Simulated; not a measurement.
```
CELL_PARAMETERS angstrom
      6.07980     0.00000     0.00000
      0.00000     6.07980     0.00000
      0.00000     0.00000    11.48017
ATOMIC_POSITIONS crystal
  Ag 0.00000 0.00000 0.00000
  Ag 0.50000 0.50000 0.50000
  Ag 0.00000 0.50000 0.24352
  Ag 0.50000 0.00000 0.75648
  In 0.00000 0.00000 0.50000
  Ga 0.50000 0.50000 0.00000
  Ga 0.50000 0.00000 0.24334
  Ga 0.00000 0.50000 0.75666
  Se 0.23287 0.26287 0.63471
  Se 0.72192 0.75091 0.12140
  Se 0.75091 0.27808 0.87860
  Se 0.26287 0.76713 0.36529
  Se 0.27808 0.24909 0.12140
  Se 0.76713 0.73713 0.63471
  Se 0.73713 0.23287 0.36529
  Se 0.24909 0.72192 0.87860
```

The mixing enthalpy is taken against the end members in the chalcopyrite type, relaxed in the same cell and mesh.

Level of theory: PBE (plane waves to 420 eV, PAW). Spin–orbit coupling is left out; PBE gaps are too small against experiment. Its k-point mesh 4×4×2, Fermi–Dirac width 0.01 eV.

### Question
Give the composition and order of this alloy cell, and its volume, bond lengths, mixing enthalpy and gap.

### Answer
A 16-atom cell of Ag(In,Ga)Se2 started in the chalcopyrite structure, site fractions In 0.250, Ga 0.750, short-range order -0.33 in the first shell of the mixed sites (0 is random, a negative value favours unlike neighbours), space group P-4 at the end, an ordered arrangement that its symmetry holds.
The volume per atom comes out as 26.52 Å³ and the Ag–Se bonds comes out as 2.669 Å on average, from 2.663 to 2.674 (16). The Ga–Se bonds is 2.464 Å on average, from 2.458 to 2.468 (12), the In–Se bonds is 2.636 Å on average, from 2.636 to 2.636 (4) and the mixing enthalpy per site of the mixed sublattice comes out as 7 meV. The departure of the mean lattice parameter from Vegard's line comes out as under 0.15 %, inside the noise of the relaxations. The PBE gap over the mesh and listed points off it comes out as 0.14 eV.
